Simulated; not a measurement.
System: O-vacancy pair (O on one host C site, one C site vacant) in 3C silicon carbide (charge state +2). These are PBE, PAW (plane waves to 420 eV) values and carry that method's errors.

Settings: 64 host sites, the relaxed PBE lattice, a 2×2×2 k-point mesh shifted by half a step, smearing 0.01 eV, spin-restricted, no image-charge correction. Static, classical nuclei. The charge state is imposed; whether it is stable for some Fermi level was not computed. Forms of the defect that were not tried may lie lower. On the k-point mesh the defect's levels are only partly filled at one site or more.

Barriers: single points on a 3×3×3 k-point mesh shifted by half a step at the bands' geometries.

A. one C atom jumps into the vacancy from a nearby C site (O-vacancy distance between ideal sites 3.10 → 5.36 Å); the atom moves 3.28 Å along (0.53, -0.01, 0.53) of the unit cell; the moving atom starts with neighbours Si at 1.86, 2 Si at 1.88, Si at 1.89 Å and ends with Si at 1.85, 2 Si at 1.88, Si at 1.90 Å; saddle order not checked.
B. one C atom jumps into the vacancy from a nearby C site (O-vacancy distance between ideal sites 3.10 Å throughout); the atom moves 3.12 Å along (-0.50, 0.50, 0.00) of the unit cell; the moving atom starts with neighbours Si at 1.85, Si at 1.88, Si at 1.90, Si at 1.93 Å and ends with Si at 1.85, Si at 1.88, Si at 1.90, Si at 1.93 Å; saddle order not checked.

Task: Order them by forward barrier (lowest first) at the level PBE, PAW.

Result: B (2.92 eV), A (4.34 eV)
